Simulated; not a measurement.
Start from LiF in the rock salt structure (space group Fm-3m, No. 225; a = 4.068 Å). Axes: x, y, z lie along the cube axes.

Computed with PBE, no SOC.

Before the change:

| Quantity | Result |
|---|---|
| Band gap | 8.83 eV |

Modification: biaxial strain −3.00 %, plane normal [001], relaxed out of plane (Cartesian); in-plane vectors clamped, the third vector and the atoms free.

Question: What does the calculation give for the band gap after the change?

Answer: The band gap increases by 0.20 eV, from 8.83 eV to 9.03 eV.

Question: Predict the new energy relative to the base.

Answer: The energy increases by 6.2 meV/atom.

Question: Estimate the effect on the in-plane stress.

Answer: The mean in-plane stress (compression positive) amounts to +4.2 GPa.

Question: Predict the new out-of-plane strain.

Answer: The out-of-plane strain amounts to +2.88 %.

Stability against distortions was not tested.
